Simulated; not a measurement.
Consider a (110) superlattice of 2 layers of MgO and 10 of ScN (both in the rock salt type), in-plane lattice that of ScN; the cell holds Mg2O2Sc10N10.

Level of theory: PBE (plane waves to 420 eV, PAW). No spin–orbit coupling; PBE gaps are too small against experiment. Its k-point mesh 10×7×2, Fermi–Dirac width 0.01 eV.

Q: Predict its period and gap.

A: period: 18.93 Å
in-plane lattice vector: 3.190 Å
PBE gap of the superlattice over the mesh and listed points off it: 0.34 eV
